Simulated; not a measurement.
Consider Ir in the fcc (Cu type) structure (space group Fm-3m, No. 225; a = 3.812 Å; relaxed with 0.1 eV smearing). Axes: x, y, z lie along the cube axes.

Calculations: LDA, without spin-orbit coupling.

Strains are applied to the cell and any free atomic positions relax; under biaxial strain the out-of-plane vector relaxes too.

One change was made to it. Results:

```csv
quantity,base,after
shortest interatomic distance,2.695 Å,2.641 Å
energy relative to the base (free energy F),0 meV/atom,+27 meV/atom
```

Q: Which of these changes matches the shifts?
(A) biaxial strain −1.50 %, plane normal [001], relaxed out of plane
(B) biaxial strain +0.50 %, plane normal [001], relaxed out of plane
(C) biaxial strain −2.00 %, plane normal [001], relaxed out of plane

A: C, biaxial strain −2.00 %, plane normal [001], relaxed out of plane. For comparison, the energy relative to the base in the other runs: biaxial strain −1.50 %, plane normal [001], relaxed out of plane gives +15 meV/atom; biaxial strain +0.50 %, plane normal [001], relaxed out of plane gives +1.5 meV/atom.

Whether these cells are dynamically stable was not tested. All final runs are without spin polarisation.
